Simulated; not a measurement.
# Wurtzite BN (high-pressure phase): elastic constant C44 by level of theory

No measured value is used here.

```json
[
 {"level (code)": "LDA", "value (GPa)": "345", "cell (Å³/atom)": "5.76"},
 {"level (code)": "PBE", "value (GPa)": "330", "cell (Å³/atom)": "5.97"},
 {"level (code)": "PBEsol", "value (GPa)": "333", "cell (Å³/atom)": "5.88"},
 {"level (code)": "r²SCAN", "value (GPa)": "350", "cell (Å³/atom)": "5.90"},
 {"level (code)": "PBE0", "value (GPa)": "357", "cell (Å³/atom)": "5.83"}
]
```

Each level is taken at its own relaxed cell. Cutoffs and k meshes differ between the levels. The program's density-functional and Hartree–Fock values are scalar-relativistic unless marked +SOC, with PAW data made under PBE.

The program is an electronic-structure code.
